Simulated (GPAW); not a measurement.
Checking a run of GPAW on Cr₂O₃ (R-3c, 10 atoms in the cell). The aim is a self-consistent single point with DFT PBE, plane waves, GPAW PAW datasets PBE (gpaw-data 1.0.1).

Cell that was meant: a = 5.4049 Å, b = 5.4049 Å, c = 5.4049 Å, α = 55.75°, β = 55.75°, γ = 55.75°.

Part of the input:

```python
from gpaw import GPAW

atoms = Atoms(['Cr', 'Cr', 'Cr', 'Cr', 'O', 'O', 'O', 'O', 'O', 'O'],
              cell=[[1.337172, 0.772017, 2.407565],
                    [-1.337172, 0.772017, 2.407565],
                    [0.000000, -1.544033, 2.407565]],
              scaled_positions=[[0.349850, 0.349850, 0.349850],
                                [0.650150, 0.650150, 0.650150],
                                [0.150150, 0.150150, 0.150150],
                                [0.849850, 0.849850, 0.849850],
                                [0.551695, 0.250000, 0.948305],
                                [0.448305, 0.750000, 0.051695],
                                [0.948305, 0.551695, 0.250000],
                                [0.051695, 0.448305, 0.750000],
                                [0.250000, 0.948305, 0.551695],
                                [0.750000, 0.051695, 0.448305]],
              pbc=True)

atoms.set_initial_magnetic_moments([3.0, 3.0, 3.0, 3.0, 0.0, 0.0, 0.0, 0.0, 0.0, 0.0])
[...]
            nbands=-18,
            convergence={'forces': 0.001},
            symmetry={'symmorphic': False, 'tolerance': 0.0005},
            maxiter=60)

atoms.calc = calc
```

Output, abridged:

```
Input parameters:
  convergence: {forces: 0.001}
  kpts: [5 5 5]
  maxiter: 60
  mode: {ecut: 950,
         name: pw}
  nbands: -18
   [... lines left out ...]
   9 O      0.933754   -0.073276    3.009456    ( 0.0000,  0.0000,  0.0000)

Unit cell:
           periodic     x           y           z      points  spacing
  1. axis:    yes    1.337172    0.772017    2.407565    24     0.0919
  2. axis:    yes   -1.337172    0.772017    2.407565    24     0.0919
  3. axis:    yes    0.000000   -1.544033    2.407565    24     0.0919

  Lengths:   2.860141   2.860141   2.860141
  Angles:   55.746817  55.746817  55.746811

Effective grid spacing dv^(1/3) = 0.1026
     iter     time        total  log10-change:         magmom
                         energy   eigst   dens  force
iter:   1 --:--:--   179.847383                          +11.9381
iter:   2 --:--:--   239.963559   +0.10  -0.16           +4.4359
iter:   3 --:--:--   228.628766   +1.11  -0.18           +0.7295
iter:   4 --:--:--   308.966039   -0.41  -0.62           +0.0280
iter:   5 --:--:--   240.600997   -0.63  -0.51           -0.0116
   [... 4 lines left out ...]
iter:  10 --:--:--   142.043090   -1.36  -1.56           +0.0001
   [... lines left out ...]
iter:  18 --:--:--   142.127381c  -4.88  -3.31           -0.0000
iter:  19 --:--:--   142.127382c  -6.19  -3.75           -0.0000
iter:  20 --:--:--   142.127391c  -5.69  -3.79           -0.0000
iter:  21 --:--:--   142.127402c  -6.04  -3.97           -0.0000
iter:  22 --:--:--   142.127399c  -6.47  -4.11c          -0.0000
iter:  23 --:--:--   142.127399c  -7.58c -4.49c          -0.0000
iter:  24 --:--:--   142.127400c  -7.30  -4.51c          +0.0000
iter:  25 --:--:--   142.127400c  -8.35c -4.76c -2.11    +0.0000
iter:  26 --:--:--   142.127400c  -9.18c -4.80c -3.12c   +0.0000
Converged after 26 iterations.

Dipole moment: (-0.000000, 0.000000, -0.000000) |e|*Ang

Total magnetic moment: (0.000000, 0.000000, 0.000000)
Local magnetic moments:
   0 Cr ( 0.000000,  0.000000, -0.000000)
   1 Cr ( 0.000000,  0.000000, -0.000000)
   2 Cr ( 0.000000,  0.000000, -0.000000)
   3 Cr ( 0.000000,  0.000000, -0.000000)
   4 O  ( 0.000000,  0.000000,  0.000000)
   5 O  ( 0.000000,  0.000000,  0.000000)
   6 O  ( 0.000000,  0.000000,  0.000000)
   7 O  ( 0.000000,  0.000000,  0.000000)
   8 O  ( 0.000000,  0.000000,  0.000000)
   9 O  ( 0.000000,  0.000000,  0.000000)

Energy contributions relative to reference atoms: (reference = -126574.623606)

Kinetic:       +2682.423621
Potential:     -2723.235868
External:        +0.000000
XC:            -633.610524
   [... lines left out ...]
Free energy:   +142.127311
Fermi level: 69.42765
No gap
   [... lines left out ...]
  6 O   -61.34413   -0.00000    0.00000
  7 O    61.34413    0.00000    0.00000
  8 O    30.67206  -53.12557    0.00000
  9 O   -30.67206   53.12557    0.00000

Stress tensor:
  -100.590934    -0.000000    -0.000000
    -0.000000  -100.590920     0.000014
    -0.000000     0.000014  -103.592846
Stress (GPa, Voigt): [-1.61164443e+04 -1.61164421e+04 -1.65974035e+04  2.20000000e-03
 -0.00000000e+00 -0.00000000e+00]
```

### Question
Can these results be used? Check the input.

### Answer
The run is not sound. The fault is this: cell numbers converted the wrong way (times 0.529). Bohr and ångström differ by a factor of 1.89; the cell that the program reads is then far too large or far too small. To fix it, give the lengths in the unit that the key or card expects. The run converged in 26 iterations without an error; against the sound input the free energy rises by 23.0 eV/atom, the largest force goes from 0.044 to 216.1 eV/Å and the size of the net moment goes from 1.20 to 0.00 μB/atom.

An input that runs soundly differs in these lines (not the only fix; some lines may just follow from the change or write a value another way):
```diff
-              cell=[[1.337172, 0.772017, 2.407565],
-                    [-1.337172, 0.772017, 2.407565],
-                    [0.000000, -1.544033, 2.407565]],
-              scaled_positions=[[0.349850, 0.349850, 0.349850],
-                                [0.650150, 0.650150, 0.650150],
-                                [0.150150, 0.150150, 0.150150],
-                                [0.849850, 0.849850, 0.849850],
-                                [0.551695, 0.250000, 0.948305],
-                                [0.448305, 0.750000, 0.051695],
-                                [0.948305, 0.551695, 0.250000],
-                                [0.051695, 0.448305, 0.750000],
-                                [0.250000, 0.948305, 0.551695],
-                                [0.750000, 0.051695, 0.448305]],
+              cell=[[2.526889, 1.458900, 4.549639],
+                    [-2.526889, 1.458900, 4.549639],
+                    [0.000000, -2.917800, 4.549639]],
+              positions=[[-0.000000, 0.000000, 4.775074],
+                         [0.000000, -0.000000, 8.873843],
+                         [0.000000, 0.000000, 2.049385],
+                         [-0.000000, 0.000000, 11.599532],
+                         [0.762350, -1.597371, 7.961868],
+                         [-0.762350, 1.597371, 5.687049],
+                         [1.002189, 1.458900, 7.961868],
+                         [-1.002189, -1.458900, 5.687049],
+                         [-1.764539, 0.138471, 7.961868],
+                         [1.764539, -0.138471, 5.687049]],
-            maxiter=60)
+            maxiter=150)
```

With that input, the run converged in 30 iterations: free energy E − TS (from the program's reference atoms) -88.0474 eV; Fermi level (on the code's own zero) 7.46 eV; largest force (vector length) 0.044 eV/Å; size of the cell's spin moment 12.00 μB; site moments (μB, in the program's spheres or projections) Cr 2.79, Cr 2.79, Cr 2.79, Cr 2.79, O -0.01, O -0.01, O -0.01, O -0.01, O -0.01, O -0.01 (DFT PBE, plane waves, GPAW PAW datasets PBE (gpaw-data 1.0.1)).

On the sound input: the starting cell comes from a database of computed structures (which also holds hypothetical and non-ambient phases and stackings), without a prior relaxation at this level. Its lattice was rescaled by a random factor within 2.5 % of one. The magnetic order is the one reached from the typed start; others were not searched systematically.
